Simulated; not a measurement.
GaP under load (space group R3m), r2SCAN with spin-orbit coupling, rigid bands. Condition of this run: uniaxial stress along [111] of 2 GPa (compression positive) (the target of the relaxation). Band gap 1.74 eV, N_c = 4.23e19 cm⁻³ and N_v = 9.32e18 cm⁻³ at 300 K, direction-averaged conductivity masses of 0.344 mₑ (electrons) and 0.365 mₑ (holes). Take k_BT = 0.02585 eV.

Q: A film of it is 3 nm thick. Estimate the confinement energies in an infinite well.

A: ħ²π²/(2m t²) = 0.376 eV·nm²/(m/mₑ × t²) gives 121 meV for electrons and 114 meV for holes, so the gap would widen to about 1.98 eV. Finite barriers and nonparabolic bands lower this, and with several valleys or bands the heaviest mass along the normal sets the lowest level, not this average.

Q: What built-in voltage has an abrupt junction with N_A = 1e16 and N_D = 1e18 cm⁻³, all dopants ionised?

A: V_bi = E_g/e − (k_BT/e) ln(N_c N_v/(N_A N_D)) = 1.74 − 0.02585 × 10.58 = 1.47 V, for the computed gap.

Q: What thermal injection velocity √(2k_BT/πm) limits a ballistic channel?

A: 9.17e6 cm/s for electrons and 8.91e6 cm/s for holes, a ratio of √(m_h/m_e) = 1.03, for dilute carriers and the direction-averaged masses. Under this stress holes are much lighter along [111] than across it, so their velocity in a real channel depends strongly on its direction.

Rigid bands with the computed gap; masses take one relaxation time for all states.
